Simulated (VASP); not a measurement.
MgO: band gap against strain

MgO (rock salt, Fm-3m, 9.575 Å³/atom at rest, cube axes along x, y and z) under a strain ε along a cube axis (axis z), the other axes held. PBE in VASP (plane waves, PAW), 600 eV, 12×12×12 Γ-centred mesh, Gaussian smearing 0.05 eV; ions are relaxed within the symmetry of each cell. Gaps are the smallest on the run's k-mesh, which can miss an edge that lies off it, without spin-orbit coupling; in all rows the valence edge lies at Γ and the conduction edge at Γ.

Here s stands for strain and Eg for gap.

```
strain (%)  gap (eV)
----------  --------
0.00           4.491
0.50           4.437
1.00           4.383
1.50           4.329
3.00               ?
```

Task: Using a straight line, estimate the missing Eg at s = 3.00 from the other rows, showing the fit.

Result: Means: s 0.75000, Eg 4.4100. About the means, the sum of products is -0.13500 and the sum of squares of s is 1.2500; the slope is their ratio. Least squares gives Eg = 4.4910 - 0.10800·s. Residuals (row less fit): 0.0000, 0.0000, 0.0000, 0.0000; standard error 0.0000 (degrees of freedom: 2). Over these rows the gap moves by -11 ± 0.03 eV per unit strain. At the withheld row, Eg = 4.4910 - 0.10800 × 3.0 = 4.1670 eV. The calculation gives 4.171 eV, 0.0040 eV above the prediction (1.3 % of the range of Eg in the table). The row lies outside the fitted rows, so this is an extrapolation. The fitted rows scatter only by rounding.

One order more, fitted to all 7 runs of the series, follows each within 0.001, so the miss is the next term of a smooth law. Rows are the converged runs of the series near zero and its far end; series whose fitted rows scatter by over a few per cent of the range, as at a crossing or softening among them, aren't shown in this form. Most that stay on the fit to the last digits aren't either.
